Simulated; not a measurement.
Here is the system:

End structure of the (001) surface of beta Ga2O3 in its 1x1 cell (cut with top plane Ga, bottom plane Ga), relaxed from an ideal cut (the real face may reconstruct), outermost plane spacing 0.29 Å in the ideal cut (one of several cuts of this face), with 1.33 Ga a cell over the bulk's ratio, from a spin-polarised start (in the relaxation 2 Ga–O bonds broke; O ended outermost):

```xyz
28
Lattice="3.0834 0.0000 0.0000 1.5417 6.2275 0.0000 0.0000 0.0000 31.0000" Properties=species:S:1:pos:R:3 pbc="T T T"
Ga     1.5417     4.2611     7.7273
O      3.0834     4.4848     6.8724
Ga     1.5417     1.2664     8.7675
O      1.5417     3.4574     9.3903
O      3.0834     1.3872    10.2459
Ga     3.0834     3.3035    10.8032
O      3.0834     5.2725    11.0111
Ga     3.0834    -0.0188    11.4799
O      1.5417     3.0375    12.0001
O      3.0835     0.4470    13.2731
Ga     1.5417     3.4362    13.8042
O      3.0834     4.4291    14.1157
Ga     1.5417     0.1350    14.4531
O      1.5417     2.0617    15.1139
O      1.5417     6.2192    15.8861
Ga     3.0834     1.9184    16.5469
O      3.0834     3.8517    16.8843
Ga     1.5417     4.8446    17.1958
O      1.5417     1.6063    17.7269
O      1.5417     5.2434    18.9999
Ga     1.5417     2.0722    19.5201
O      3.0834     3.0083    19.9889
Ga     3.0834     4.9773    20.1968
O      1.5417     0.6661    20.7541
O      1.5417     4.8235    21.6097
Ga     3.0834     0.7870    22.2325
O      3.0834     3.7960    24.1275
Ga     1.5417     4.0198    23.2727
```

Set-up: 28 atoms, Ga12O16, 14.8 Å thick at the start; mesh 9x4x1; 0.025 eV smearing; dipole correction on; all atoms relaxed; held to the part of the start's symmetry that mesh and held atoms allow; spin-polarised from one start with parallel moments (other orders not tried), no spin-orbit, no U. The starting moment vanished.

### Question
What is the computed ionisation potential (bulk valence edge below the top vacuum level) (PBE)?

### Answer
7.84 eV

### Question
Predict the electron affinity (the ionisation potential less the bulk band gap) from PBE.

### Answer
5.83 eV

### Question
Predict the gap of the slab on its k-mesh from PBE.

### Answer
0.89 eV

### Question
Give the highest filled level below the top vacuum level at the level PBE.

### Answer
6.03 eV
